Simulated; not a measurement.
```xyz
40
Lattice="26.0000 0.0000 0.0000 0.0000 23.0000 0.0000 0.0000 0.0000 4.1417" Properties=species:S:1:pos:R:3 pbc="T T T"
Ge     6.9470    10.8147     0.0000
Ge     6.9470    12.1853     2.0709
Ge     8.9719     7.9727     2.0709
Ge     8.9425     9.3609     0.0000
Ge     8.9425    13.6391     2.0709
Ge     8.9719    15.0273     0.0000
Ge    10.9731     6.5445     2.0709
Ge    10.9692    10.7935     0.0000
Ge    10.9692    12.2065     2.0709
Ge    10.9731    16.4555     0.0000
Ge    13.0000     7.9473     2.0709
Ge    13.0000     9.3586     0.0000
Ge    13.0000    13.6414     2.0709
Ge    13.0000    15.0527     0.0000
Ge    15.0269     6.5445     2.0709
Ge    15.0308    10.7935     0.0000
Ge    15.0308    12.2065     2.0709
Ge    15.0269    16.4555     0.0000
Ge    17.0281     7.9727     2.0709
Ge    17.0575     9.3609     4.1417
Ge    17.0575    13.6391     2.0709
Ge    17.0281    15.0273     4.1417
Ge    19.0530    10.8147     4.1417
Ge    19.0530    12.1853     2.0709
H      5.6800     9.9090     4.1417
H      5.6800    13.0910     2.0709
H      7.6975     7.0761     2.0709
H      7.6975    15.9239     0.0000
H     10.9719     5.6110     3.2969
H     10.9719     5.6110     0.8448
H     10.9719    17.3890     2.9157
H     10.9719    17.3890     1.2260
H     15.0281     5.6110     0.8448
H     15.0281     5.6110     3.2969
H     15.0281    17.3890     2.9157
H     15.0281    17.3890     1.2260
H     18.3025     7.0761     2.0709
H     18.3025    15.9239     0.0000
H     20.3200     9.9090     4.1417
H     20.3200    13.0910     2.0709
```

Level of theory: PBE (plane waves to 420 eV, PAW). Mesh 1×1×8. No spin polarisation. One-dimensional cell, images about 11 Å apart. An idealised model, cut from the bulk lattice. It keeps the symmetry and period of its start, so it need not be a minimum against all distortions. Values not marked SOC lack spin–orbit coupling.

Task: Tabulate the two highest filled and two lowest empty levels along the axis, from the valence top.

Result: 
| k (2π/c) | v2 (eV) | v1 (eV) | c1 (eV) | c2 (eV) |
|---|---|---|---|---|
| 0.000 | -0.20 | 0.00 | 1.27 | 1.35 |
| 0.042 | -0.31 | -0.17 | 1.41 | 1.51 |
| 0.083 | -0.48 | -0.36 | 1.74 | 1.83 |
| 0.125 | -0.52 | -0.33 | 2.14 | 2.20 |
| 0.167 | -0.56 | -0.38 | 2.44 | 2.44 |
| 0.208 | -0.59 | -0.49 | 2.36 | 2.44 |
| 0.250 | -0.67 | -0.65 | 2.30 | 2.33 |
| 0.292 | -0.88 | -0.70 | 2.18 | 2.27 |
| 0.333 | -0.96 | -0.78 | 2.05 | 2.25 |
| 0.375 | -1.03 | -0.86 | 1.96 | 2.22 |
| 0.417 | -1.11 | -0.95 | 1.92 | 2.16 |
| 0.458 | -1.20 | -1.06 | 1.93 | 2.07 |
| 0.500 | -1.17 | -1.17 | 1.98 | 1.98 |
